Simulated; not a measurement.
The parent structure is PbTiO3 in the cubic perovskite structure (space group Pm-3m, No. 221).

```yaml
crystal:
  lattice:
    - [3.96644, 0.00000, 0.00000]
    - [0.00000, 3.96644, 0.00000]
    - [0.00000, 0.00000, 3.96644]
  atoms:
    - { symbol: Pb, position: [0.00000, 0.00000, 0.00000] }
    - { symbol: Ti, position: [0.50000, 0.50000, 0.50000] }
    - { symbol: O, position: [0.00000, 0.50000, 0.50000] }
    - { symbol: O, position: [0.50000, 0.50000, 0.00000] }
    - { symbol: O, position: [0.50000, 0.00000, 0.50000] }
```

Cartesian axes are those of the cell as printed.

All numbers come from PBE, PAW, 420 eV (no SOC).

For the base:

| Quantity | Value |
|---|---|
| Pressure | 0.1 kbar |

One thing is altered: uniaxial strain ε_xx = +2.46 %, all other strain components held at zero, atoms relaxed at fixed cell.

Q: Predict the new energy relative to the base and pressure.

A: The energy increases by 6.1 meV/atom; the pressure (mean of the normal stresses, compression positive) falls by 38.5 kbar, from 0.1 kbar to -38.4 kbar.

No phonon test of stability was made. All final runs are without spin polarisation. Many cubic perovskites are stable only at high temperature; tilts and polar distortions were not tested. This is not the structure that PbTiO3 has at room temperature and ambient pressure.
